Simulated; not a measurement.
Starting geometry of a relaxation of a model of amorphous Si30O68 on 4H silicon carbide (0001), as a machine-learned potential (CHGNet) left it. It is a model cell: composition and starting density were chosen by hand.

```
C30O34Si45
1.0
    9.28226     0.00000     0.00000
    0.00000    10.71824     0.00000
    0.00000     0.00000    27.53813
C Si O
60 90 68
Cartesian
  0.00614   1.80846   0.25955
  1.54267   4.64419   0.15369
  9.21553   7.10588   0.55189
  1.53092   9.72797   0.22953
  3.08983   1.80774   0.44587
  4.75550   4.42445   0.23925
  3.20152   7.15146   0.31325
  4.66890   9.80302   0.24035
  6.20224   1.81290   0.32539
  7.76084   4.45395   0.71591
  6.17983   7.19872   0.42062
  7.86217   9.78688   0.25126
  0.03096   0.00371   2.85279
  1.53859   2.72576   2.77766
  0.05730   5.36566   2.97819
  1.57967   8.04614   2.86102
  3.09973  10.71485   2.76535
  4.68017   2.70204   2.88682
  3.11753   5.35867   2.77262
  4.63262   8.07136   2.92606
  6.19907  10.71127   2.76739
  7.75327   2.63052   2.91979
  6.17339   5.39906   2.92086
  7.73830   8.06592   2.94454
  1.53530   0.92095   5.33931
  0.00020   3.58370   5.40494
  1.54119   6.27853   5.39486
  9.27194   8.95757   5.40317
  4.62256   0.89036   5.33094
  3.07169   3.58593   5.34488
  4.60979   6.26127   5.38704
  3.06040   8.95769   5.38503
  7.71756   0.89061   5.37756
  6.18422   3.57976   5.38660
  7.72963   6.27639   5.41846
  6.16286   8.94141   5.40105
  9.21662   0.02397   7.91551
  1.51402   2.69383   7.92432
  9.23547   5.39477   7.93569
  1.47311   8.05224   7.92972
  3.02853   0.02752   7.89232
  4.59262   2.69604   7.85765
  3.02136   5.36698   7.88516
  4.54897   8.05137   7.89918
  6.13704   0.00584   7.87847
  7.72861   2.71388   7.89438
  6.15144   5.38837   7.87695
  7.67754   8.08580   7.93057
  9.25980   1.76896  10.48322
  1.44558   4.46886  10.47336
  9.10846   7.20350  10.51684
  1.43202   9.83357  10.42475
  3.06436   1.82260  10.48581
  4.57362   4.54949  10.32798
  2.95855   7.07881  10.45138
  4.53388   9.88089  10.39711
  6.18472   1.80671  10.29497
  7.64464   4.53681  10.45185
  6.05410   7.19814  10.36725
  7.58313   9.89916  10.52819
  0.07555  10.68149   1.00729
  1.64448   2.80427   0.84542
  0.00398   5.29588   1.11761
  1.58908   8.00551   0.98945
  3.06974   0.04312   0.83366
  4.59518   2.65976   1.01462
  3.18722   5.32728   0.86814
  4.65446   8.08295   1.10274
  6.26156  10.69642   0.86192
  7.73817   2.71747   1.04827
  6.24376   5.35747   1.02841
  7.72304   8.08092   1.11048
  1.58605   0.93924   3.42795
  0.01343   3.55877   3.51593
  1.60464   6.26110   3.50489
  0.03483   8.94017   3.51959
  4.63887   0.88794   3.42621
  3.09355   3.57929   3.44386
  4.62322   6.25812   3.50269
  3.08392   8.98384   3.49844
  7.73491   0.85579   3.48693
  6.21951   3.59126   3.49968
  7.75146   6.25063   3.53843
  6.18967   8.96722   3.52419
  9.27325   0.03009   6.01700
  1.54195   2.69028   6.02160
  9.27463   5.37610   6.04184
  1.52297   8.05332   6.03867
  3.06790   0.02823   5.99354
  4.61800   2.68123   5.96749
  3.06757   5.36034   6.00386
  4.59919   8.05033   6.01537
  6.16155   0.01168   5.99659
  7.73145   2.68776   6.00866
  6.17180   5.37214   5.99794
  7.71974   8.06687   6.04250
  9.25731   1.79568   8.56180
  1.48569   4.48040   8.55929
  9.19490   7.18068   8.58631
  1.47818   9.84534   8.53007
  3.05384   1.80523   8.54830
  4.59065   4.50226   8.45845
  3.00497   7.13245   8.54690
  4.57673   9.85201   8.50218
  6.16665   1.80619   8.43807
  7.68199   4.50517   8.54101
  6.11774   7.17649   8.49394
  7.66391   9.86619   8.59165
  9.17075  10.67819  11.10674
  1.49988   2.68507  11.08625
  9.19123   5.41173  11.06284
  1.42247   8.02854  11.00848
  2.97665   0.01210  11.03120
  4.68577   2.78116  10.80635
  3.03244   5.24698  11.09723
  4.48114   8.07256  10.91515
  5.99947   0.13413  11.07699
  7.71993   2.73050  10.92840
  6.07920   5.46611  11.03511
  7.50137   8.12033  11.07895
  4.52237   2.14525  24.02881
  6.42210   7.01264  13.65930
  5.80263   0.91340  18.99972
  8.50950   0.74571  20.77336
  8.99835  10.69979  14.35323
  2.78447   3.44577  13.62846
  4.77909   8.00238  25.89276
  8.01011   7.62173  18.51788
  0.07902   3.06108  22.76239
  8.87495   5.57338  14.28012
  1.32204   9.68690  21.59042
  2.91904   8.88816  13.20591
  5.06571   8.54770  18.38030
  5.25782   1.89359  13.49071
  7.91706   2.72242  14.15449
  7.49234   5.00929  24.20963
  2.01151   5.36274  15.92547
  5.48656   3.77021  26.18656
  4.00781   7.73466  15.66099
  5.61558   7.16804  22.99285
  1.79251   4.56730  20.77703
  7.93250   8.78861  21.54085
  3.68934   2.16433  21.02636
  3.34089   7.36203  20.76753
  8.87061   9.94571  16.54155
  7.88819   1.85317  17.86192
  0.71033   9.38743  26.12642
  1.77548   0.81159  24.03294
  0.53149   6.40136  25.67187
  0.05352   4.69448  18.25203
  9.19320   1.83320  26.56053
  5.40180  10.07082  18.97069
  5.18297   3.05787  12.34658
  0.12133   8.78915  22.26929
  6.38836   2.30436  14.60108
  3.16438   4.80672  12.73237
  3.27081   6.36407  16.16990
  8.47481   6.08320  18.26007
  6.26793   1.61971  17.57508
  1.38214   4.85169  17.34646
  4.35031   8.68147  16.94939
  3.03370   3.56679  20.42850
  1.97785   0.03488  22.60448
  2.89561  10.44593  12.68726
  1.08052   7.92976  25.39539
  3.41959   7.22608  26.42155
  4.45706   3.52040  24.93148
  8.82761   2.10807  21.53691
  1.58996   8.09909  12.66253
  1.39499   5.09515  26.28454
  2.48735   8.71330  21.06609
  8.83255   8.67584  17.56148
  4.13061   7.69278  19.39175
  4.41949   6.99228  21.92019
  4.26782   8.18723  12.55656
  6.76819   8.14775  22.42719
  4.35635   2.63145  22.46164
  4.92336   7.85862  24.29899
  7.07724   8.17855  12.69585
  5.68783   0.49177  12.72485
  8.01938   3.71688  23.37982
  0.54149   4.36943  19.75941
  4.93388   1.82340  19.97781
  8.42604   3.36687  17.81822
  7.74097  10.03289  15.30611
  3.24833   1.24544  24.51960
  8.31662   9.57505  26.43515
  8.14961   8.05974  20.09359
  6.11711   7.28474  26.52542
  8.41882   4.10162  14.84025
  7.87901   2.82257  12.55199
  7.49156  10.38098  21.43332
  9.12694  10.42860  12.77489
  0.59013  10.62123  20.39887
  6.08802   2.17422  26.50119
  0.85270   6.16032  15.11846
  0.83581  10.07986  15.44906
  0.84241   2.12401  23.83062
  8.85023   0.64816  17.40484
  7.66468   6.57462  14.61575
  8.69922   6.82317  26.81041
  6.78167   4.56772  25.58852
  2.31358   6.10783  20.66084
  3.77044   2.18874  14.10189
  1.12782   4.20417  22.23244
  8.83008   5.93339  24.45841
  4.69270   9.58859  26.33987
  8.96716   1.58943  14.61821
  2.38717   4.02366  15.09709
  6.43655   7.71781  18.15933
  5.33277   7.37890  14.80759
  1.06765  10.48861  25.01856
  6.35835   5.76876  23.31555
  6.00400   5.74569  12.69189
  9.25567   5.45722  12.71144
  3.02272   8.68114  14.79219
  7.51726   1.25206  19.49959
  1.59285   2.72685  12.75250
```

All values below come from PBE, scalar-relativistic without spin-orbit coupling (plane waves to 420 eV, PAW). Sampling: a 2×1×1 Γ-centred mesh; Fermi-Dirac width 0.05 eV; no spin polarisation. The cell may change along c alone.

Cut-offs for bonds: C-C 1.78 Å, C-Si 2.19 Å, C-O 1.70 Å, Si-Si 2.60 Å, Si-O 1.98 Å, O-O 1.58 Å. Two cations that share two anions don't count as bonded, nor two that share one unless they lie closer than C-C 1.63 Å, C-Si 2.00 Å, Si-Si 2.38 Å.

**Question.** What does the relaxation do?

**Answer.** The energy falls by 10 meV/atom in 19 steps, and the largest force component goes from 2.61 to 0.023 eV/Å. The run converged. The volume changes by +1.6 %, to 2783.5 Å³ (the energy change holds a step of up to some meV/atom where a fresh plane-wave basis is taken at the new cell). Stress components of up to 0.8 GPa stay. Mean coordination at one set of cut-offs (metal atoms count anions alone where O, N, F or Cl are present; crystal and film together): C 3.97 to 3.97, Si 3.98 to 3.98, O 2.00 to 2.00. A later run seeded with moments kept them and lay lower, so this end isn't the lowest state found.

**Question.** Which 6 atoms move most, and how (Å, apart from the cell's own change and a common shift)?

**Answer.** 
| atom | dx | dy | dz |
|---|---|---|---|
| Si121 | -0.42 | 0.27 | -0.09 |
| O163 | -0.01 | -0.25 | 0.13 |
| O173 | 0.25 | -0.02 | 0.08 |
| O154 | 0.06 | -0.15 | -0.19 |
| O182 | 0.22 | -0.05 | -0.10 |
| O152 | 0.18 | -0.05 | -0.15 |
